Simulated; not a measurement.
Band offset of GaP/GaAs (0001) on GaP by the potential line-up, from a (0001) superlattice of 14 layers of GaP and 4 of GaAs (both in the wurtzite type), in-plane lattice that of GaP; the cell holds Ga18P14As4 (GaP and GaAs held in this type, which need not be the stable form). Offsets are the edge of GaAs less that of GaP.

Methods: PBE (plane waves to 420 eV, PAW); r2SCAN (plane waves to 500 eV, PAW); HSE06 (plane waves to 420 eV, PAW). Geometries and values that name no level are of the first. No spin–orbit coupling; PBE gaps are too small against experiment. Its k-point mesh 9×9×1, Fermi–Dirac width 0.01 eV. HSE06 ran on meshes of its own (6×6×3); its edges and gaps are taken over the mesh and over extra points off it, mostly where PBE has its edges.

```
quantity (eV)                                          GaP   GaAs
---------------------------------------------------  -----  -----
valence edge over the bulk's mean potential (HSE06)  3.036  1.969
conduction edge over the same (HSE06)                5.113  3.103
```

In the superlattice the mean electrostatic potential energy in GaAs lies +1.761 eV against that in GaP (PBE).

Task: Work out the offsets.

Result: Valence: 1.969 − (3.036) + (+1.761) = +0.694 eV. Conduction: 3.103 − (5.113) + (+1.761) = -0.249 eV.
